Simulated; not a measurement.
Consider HfS2 in the CdI2 type structure (space group P-3m1, No. 164; layered, stacked along the Cartesian z axis).

```cif
data_HfS2
_chemical_formula_sum 'Hf1 S2'
_space_group_name_H-M_alt 'P-3m1'
_space_group_IT_number 164
_space_group_name_Hall '-P 3 2"'
_cell_length_a 3.54747
_cell_length_b 3.54747
_cell_length_c 5.57681
_cell_angle_alpha 90.000
_cell_angle_beta 90.000
_cell_angle_gamma 120.000
loop_
_atom_site_label
_atom_site_type_symbol
_atom_site_symmetry_multiplicity
_atom_site_Wyckoff_symbol
_atom_site_fract_x
_atom_site_fract_y
_atom_site_fract_z
_atom_site_occupancy
Hf1 Hf 1 a 0.00000 0.00000 0.00000 1
S1 S 2 d 0.33333 0.66667 0.26190 1
```

The other end (x = 1) is ZrS2 in the CdI2 type structure (space group P-3m1, No. 164; layered, stacked along the Cartesian z axis): 20.48 Å³/atom, gap 0.29 eV.

Computed with PBEsol-D3(BJ), PAW, 420 eV (spin-orbit coupling left out).

Base values:

- Volume per atom: 20.26 Å³
- Band gap: 0.45 eV

Modification: a fraction x = 0.333 of the Hf sites is given to Zr, ordered in a cell of 9 atoms (starting symmetry P-31m) and fully relaxed.

Starting cell:

```
CELL_PARAMETERS angstrom
      0.00000     0.00000    -5.58343
     -5.32752    -3.07585     0.00000
      0.00000     6.15170     0.00000
ATOMIC_POSITIONS crystal
  Hf 0.00000 0.00000 0.00000
  Zr 0.00000 0.33333 0.66667
  Hf 0.00000 0.66667 0.33333
  S  0.73810 0.00000 0.33333
  S  0.73810 0.33333 0.00000
  S  0.73810 0.66667 0.66667
  S  0.26190 0.66667 0.00000
  S  0.26190 0.00000 0.66667
  S  0.26190 0.33333 0.33333
```

Task: What happens to the volume per atom, band gap, gap character and mean first-shell distances?

Result: The volume per atom rises by 0.07 Å³, from 20.26 Å³ to 20.33 Å³; the band gap drops by 0.064 eV to 0.38 eV; the gap character (in this cell's own zone, which can be folded) amounts to indirect, Γ → L; the mean first-shell distances is Hf–S 2.515 Å (end compound 2.516 Å), Zr–S 2.534 Å (end compound 2.533 Å).

These are small ordered cells, not random alloys; other orderings at the same x differ. Spin-orbit coupling, missing from the scalar runs, can matter with Hf. Stability against distortions was not tested. A zero or small gap of ZrS2 can be the functional's error rather than a property of the material. Labels are those of the standard path for the cell's own space group.
